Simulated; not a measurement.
## Defect calculation: F on the O site (F_O) in monoclinic ZrO2

Level of theory: PBE, PAW (plane waves to 420 eV). The supercell holds 96 host sites (2×2×2 repeats of the unit cell), with a 2×2×2 shifted k-point sampling for the final energies. Site at the start: the O(2,4-fold) site. Charged cells carry a point-charge image correction with potential alignment at far atoms. Dielectric constants: PBE linear response of the host. Finite-size and sampling errors can reach tenths of an eV here.  Spin–orbit coupling is left out. Each state is the lowest found from its start.

```json
[
 {"charge": "+1", "moment (μB)": "not spin-polarised", "point group": "C1", "largest move off a lattice site (Å)": "0.13", "image correction with alignment (eV)": "0.08"},
 {"charge": "0*", "moment (μB)": "quenched", "point group": "–", "largest move off a lattice site (Å)": "0.13", "image correction with alignment (eV)": "–"},
 {"charge": "−1*", "moment (μB)": "not spin-polarised", "point group": "C1", "largest move off a lattice site (Å)": "0.13", "image correction with alignment (eV)": "–"}
]
```

* At this level the carrier isn't localised at the defect: at charge 0 electrons occupy the conduction band; at charge −1 electrons occupy the conduction band. Such a state is shallow or no state of the defect, and this cell gives it no level.

Point groups are those of the whole cell at tolerances of 0.03 and 0.1 Å ("near" where only the looser one holds); none is given for unsettled states.

Starting moments that weren't kept: charge 0 began with 1 μB and ended with 0.0.

Flagged in the runs: a host whose relaxation on this sampling wasn't shown to rest, a strain field that reaches the edge of the cell.

All states together cost about 4 core-hours (a rough figure).
